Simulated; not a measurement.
Short convergence ladders for Ge (R-3m, 2 atoms in the cell)

```yaml
crystal:
  lattice:
    - [0.00000, 2.84314, 2.84314]
    - [2.84314, 0.00000, 2.84314]
    - [2.84314, 2.84314, 0.00000]
  atoms:
    - { symbol: Ge, position: [0.00508, 0.00508, 0.00508] }
    - { symbol: Ge, position: [0.25000, 0.25000, 0.25000] }
```

Base method: PBE (plane waves, PAW).

Base settings: basis.ecutwfc = 420 eV; kpoints.mp_grid.grid = 8 8 8; hamiltonian.xc = pbe; hamiltonian.pseudopotentials = {kind: paw} (the program's default PAW files); scf.occupations.method = fermi_dirac; scf.occupations.width = 0.01 eV.

The count of work is k-points × plane waves × bands × iterations; it is no time. 

**The cutoff for other potential files**

Level: DFT, PBE, plane waves, harder PAW files (source: dft).

In this ladder: hamiltonian.pseudopotentials = {kind: paw, source: dft}.

The second cell is the first with its lattice scaled by 0.98.

The mesh stays at the base's, so the ladder's end is converged at best in this setting alone.

The first pressure column holds the program's estimate of the finite-basis (Pulay) stress, which hides part of the cutoff error; the other is without it.

Only quantities that move along the ladder and can be compared are tabulated.

| basis.ecutwfc | free energy less the last step's (meV/atom) | energy of the compressed cell less the first (meV/atom) | pressure (GPa) | pressure without the Pulay estimate (GPa) | largest difference of a force vector from the last step's (eV/Å) | count of work / last |
|---|---|---|---|---|---|---|
| 370 eV | 16507.38 | -30.58 | 3.76 | -458.28 | 0.003 | 0.11 |
| 450 eV | 4140.84 | 29.63 | 2.43 | -157.35 | 0.046 | 0.14 |
| 575 eV | 290.18 | 40.65 | 2.73 | -16.51 | 0.001 | 0.18 |
| 695 eV | 7.48 | 41.64 | 2.67 | 1.76 | 0.000 | 0.28 |
| 820 eV | 0.31 | 41.65 | 2.67 | 2.67 | 0.000 | 0.36 |
| 985 eV | 0.15 | 41.65 | 2.67 | 2.67 | 0.000 | 0.47 |
| 1230 eV | 0.07 | 41.64 | 2.67 | 2.67 | 0.000 | 0.66 |
| 1640 eV | 0.00 | 41.64 | 2.67 | 2.67 | 0.000 | 1.0 |

Coarsest basis.ecutwfc that holds the pressure without the Pulay estimate within 0.2 GPa of the last step, with all finer ones: 820 eV, at 0.36 of the last step's count of work; the step before is off by 0.91 GPa.

Coarsest basis.ecutwfc that holds the pressure within 0.5 GPa of the last step, with all finer ones: 450 eV, at 0.14 of the last step's count of work; the step before is off by 1.1 GPa.

Coarsest basis.ecutwfc that holds the energy of the compressed cell less the first within 0.2 meV/atom of the last step, with all finer ones: 695 eV, at 0.28 of the last step's count of work; the step before is off by 0.99 meV/atom.

The energy difference between the two cells stays within 1 meV/atom of the last step's from 575 eV on, the total only from 820 eV on: much of the error is common to both cells and cancels.

At the lowest cutoff the pressure without the Pulay estimate lies 461 GPa under the last step's, the usual sign of Pulay stress in an incomplete plane-wave basis.

**The density cutoff**

The second cell is the first with its lattice scaled by 0.98.

The mesh stays at the base's, so the ladder's end is converged at best in this setting alone.

Only quantities that move along the ladder and can be compared are tabulated.

```tsv
basis.ecutrho_ratio	free energy less the last step's (meV/atom)	energy of the compressed cell less the first (meV/atom)	pressure (GPa)	largest difference of a force vector from the last step's (eV/Å)
2	-25.15	40.13	3.70	0.016
3	-0.65	41.70	2.70	0.000
4	-0.01	41.66	2.67	0.000
5	0.00	41.67	2.67	0.000
6	0.00	41.67	2.67	0.000
8	0.00	41.67	2.67	0.000
10	0.00	41.67	2.67	0.000
12	0.00	41.67	2.67	0.000
16	0.00	41.67	2.67	0.000
```

Coarsest basis.ecutrho_ratio that holds the pressure within 0.1 GPa of the last step, with all finer ones: 3; the step before is off by 1.0 GPa.

Coarsest basis.ecutrho_ratio that holds the free energy within 0.5 meV/atom of the last step, with all finer ones: 4; the step before is off by 0.65 meV/atom.

Coarsest basis.ecutrho_ratio that holds the energy of the compressed cell less the first within 0.5 meV/atom of the last step, with all finer ones: 3; the step before is off by 1.5 meV/atom.

On the base run: the starting cell has typed, rounded lattice constants, without a prior relaxation at this level. Its lattice was rescaled by up to half a per cent. One atom was moved a little off its site on purpose.

Keys are those of the program.
